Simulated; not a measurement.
Consider ZnSiP$_{2}$ in the chalcopyrite structure (space group I-42d, No. 122; a = 5.353 Å, c = 10.446 Å). Axes: x, y, z lie along a, b, c of the conventional cell.

Modification: tensile biaxial strain of 3.25 % in the plane normal to [001], as in epitaxy on a mismatched substrate; the out-of-plane cell vector and the atoms relax.

Levels (PAW, earlier PAW set): PBEsol (420 eV, no SOC); r2SCAN (500 eV, spin-orbit coupling left out).

The geometry is relaxed with PBEsol.

| Property | Result |
|---|---|
| PBEsol band gap | 0.83 eV |
| PBEsol gap character | direct at Γ |
| PBEsol width of the top valence band | 1.38 eV |

**Question.** How does going to r2SCAN change the band gap, gap character and width of the top valence band?

**Answer.** The band gap increases by 0.34 eV to 1.17 eV; the gap character stays direct at Γ; the width of the top valence band grows by 0.037 eV (1.38 eV → 1.41 eV).

Single points use the geometry relaxed with PBEsol. Stability against distortions was not tested.
